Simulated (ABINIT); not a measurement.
# σxx against uniaxial strain in bcc Ba (space group 229): C11 (ABINIT, PBE)

```
CELL_PARAMETERS angstrom
     -2.47234     2.50999     2.50999
      2.47234    -2.50999     2.50999
      2.47234     2.50999    -2.50999
ATOMIC_POSITIONS crystal
  Ba 0.00000 0.00000 0.00000
```

Method: PBE, norm-conserving pseudopotentials (PseudoDojo nc-sr-05 PBE standard) (plane waves; ABINIT). Settings: pseudos = [Ba.upf]; ecut = 74 Ry; occopt = 3; tsmear = 0.00183747 Ha; ngkpt = 24 24 24; nshiftk = 1; shiftk = 0 0 0; potentials = PseudoDojo nc-sr-05 PBE standard; nband = 10; kptopt = 1; nstep = 80; tolvrs = 1e-11. The cell above is the first row's. The rows stretch one cube axis (x) by the strain ε and hold the other two. Stress is positive in tension. In all rows the k mesh is held.

| ε (%) | σxx (GPa) |
|---|---|
| -1.5 | ? |
| -1.0 | -0.116 |
| -0.5 | -0.054 |
| 0.0 | 0.006 |
| 0.5 | 0.064 |
| 1.0 | 0.120 |
| 1.5 | 0.174 |

The 6 complete rows are fitted with a parabola, σxx against ε. Least squares gives σxx = 0.0060 + 0.11800·ε - 0.00400·ε². Residuals (row less fit): 0.0000, 0.0000, 0.0000, 0.0000, 0.0000, 0.0000; standard error 0.0000 (degrees of freedom: 3). The slope at ε = 0, 0.11800 GPa per cent, gives C11 ≈ 100 × 0.11800 = 12 GPa, for the static lattice.

Question: Predict the withheld σxx at ε = -1.5 from the fit, and compare with the calculation.

Answer: σxx = 0.0060 + 0.11800 × (-1.5) - 0.00400 × (-1.5)² = -0.1800 GPa. The calculation gives -0.180 GPa, which the fit meets to the printed digits. The row lies outside the fitted rows, so this is an extrapolation.

Carrying the step between the two nearest rows on in a straight line would have given -0.178, off by 0.002; series whose last step already gives the withheld value aren't shown. The reference cell has the volume at which an earlier scan in this program and functional put its minimum by a fit. The unstrained cell stands at a pressure of -0.01 GPa, and the constants belong to that pressure. Spin-orbit coupling is off. Without a gap such slopes are sensitive to mesh and smearing. 1 of the planned runs didn't end soundly and are left out. Cutoffs and mesh are single choices, not tested for convergence of this quantity. Series with a scatter that would blur these digits, or in which a gap closes, are not shown. Strain series were run only where this level's volume lies within 10 % of a first guess from the measured size.
